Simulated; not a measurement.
Cells marked so need not be the phases stable at ambient conditions, and some may be hypothetical.

No gap correction and no spin-orbit coupling; mid-gap values are interpolated between computed energies.

A. BaSe (Fm-3m, rock salt, not sure to be the ambient phase, 2 atoms a cell, 37.0 Å³ an atom), along the normal of (110)
B. RbF (Fm-3m, rock salt, not sure to be the ambient phase, 2 atoms a cell, 22.3 Å³ an atom), along the normal of (111)
C. CaTe (Fm-3m, rock salt, not sure to be the ambient phase, 2 atoms a cell, 32.6 Å³ an atom), along the normal of (001)

Order them by mid-gap decay constant of the slowest evanescent state (lowest first) at the level the program with r2SCAN.

C (0.17 1/Å), A (0.22 1/Å), B (0.52 1/Å)
